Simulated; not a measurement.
Start of a relaxation of (GaP)8/(ZnS)12 zinc blende (110) superlattice on GaP:

```
CELL_PARAMETERS angstrom
      3.89389     0.00000     0.00000
      0.00000     5.50491     0.00000
      0.00000     0.00000    38.50640
ATOMIC_POSITIONS crystal
  Ga 0.00000 0.00000 0.00000
  P  0.50000 0.25000 0.00000
  Ga 0.50000 0.50000 0.05056
  P  0.00000 0.75000 0.05056
  Ga 0.00000 0.00000 0.10112
  P  0.50000 0.25000 0.10112
  Ga 0.50000 0.50000 0.15168
  P  0.00000 0.75000 0.15168
  Ga 0.00000 0.00000 0.20225
  P  0.50000 0.25000 0.20225
  Ga 0.50000 0.50000 0.25281
  P  0.00000 0.75000 0.25281
  Ga 0.00000 0.00000 0.30337
  P  0.50000 0.25000 0.30337
  Ga 0.50000 0.50000 0.35393
  P  0.00000 0.75000 0.35393
  Zn 0.00000 0.00000 0.40402
  S  0.50000 0.25000 0.40402
  Zn 0.50000 0.50000 0.45365
  S  0.00000 0.75000 0.45365
  Zn 0.00000 0.00000 0.50328
  S  0.50000 0.25000 0.50328
  Zn 0.50000 0.50000 0.55290
  S  0.00000 0.75000 0.55290
  Zn 0.00000 0.00000 0.60253
  S  0.50000 0.25000 0.60253
  Zn 0.50000 0.50000 0.65215
  S  0.00000 0.75000 0.65215
  Zn 0.00000 0.00000 0.70178
  S  0.50000 0.25000 0.70178
  Zn 0.50000 0.50000 0.75140
  S  0.00000 0.75000 0.75140
  Zn 0.00000 0.00000 0.80103
  S  0.50000 0.25000 0.80103
  Zn 0.50000 0.50000 0.85066
  S  0.00000 0.75000 0.85066
  Zn 0.00000 0.00000 0.90028
  S  0.50000 0.25000 0.90028
  Zn 0.50000 0.50000 0.94991
  S  0.00000 0.75000 0.94991
```

The numbers are results of PBE (plane waves to 420 eV, PAW), not measurements. Spin–orbit coupling is left out. Its k-point mesh 6×5×1, Fermi–Dirac width 0.01 eV.

Held fixed: cell quantities a, b, angles; free forces relaxed under 0.02 eV/Å.

Question: What does it relax into, and how much energy is released?

Answer: The energy falls by 0.080 eV, and the end has space group Pmn2_1, which the start had and the run cannot lower.

```
CELL_PARAMETERS angstrom
      3.89389     0.00000     0.00000
      0.00000     5.50491     0.00000
      0.00000     0.00000    38.51683
ATOMIC_POSITIONS crystal
  Ga 0.00000 0.99580 0.00145
  P  0.50000 0.24036 0.99962
  Ga 0.50000 0.48182 0.05065
  P  0.00000 0.73230 0.05044
  Ga 0.00000 0.98355 0.10102
  P  0.50000 0.23358 0.10132
  Ga 0.50000 0.48349 0.15182
  P  0.00000 0.73344 0.15157
  Ga 0.00000 0.98349 0.20211
  P  0.50000 0.23344 0.20236
  Ga 0.50000 0.48355 0.25291
  P  0.00000 0.73358 0.25261
  Ga 0.00000 0.98182 0.30329
  P  0.50000 0.23230 0.30349
  Ga 0.50000 0.49580 0.35248
  P  0.00000 0.74036 0.35431
  Zn 0.00000 0.99927 0.40289
  S  0.50000 0.25543 0.40420
  Zn 0.50000 0.51406 0.45379
  S  0.00000 0.75976 0.45409
  Zn 0.00000 0.01264 0.50354
  S  0.50000 0.25946 0.50325
  Zn 0.50000 0.51235 0.55291
  S  0.00000 0.75939 0.55308
  Zn 0.00000 0.01233 0.60264
  S  0.50000 0.25939 0.60253
  Zn 0.50000 0.51228 0.65213
  S  0.00000 0.75932 0.65221
  Zn 0.00000 0.01228 0.70180
  S  0.50000 0.25932 0.70172
  Zn 0.50000 0.51233 0.75129
  S  0.00000 0.75939 0.75140
  Zn 0.00000 0.01235 0.80102
  S  0.50000 0.25939 0.80085
  Zn 0.50000 0.51264 0.85039
  S  0.00000 0.75946 0.85068
  Zn 0.00000 0.01406 0.90014
  S  0.50000 0.25976 0.89984
  Zn 0.50000 0.49927 0.95105
  S  0.00000 0.75543 0.94973
```
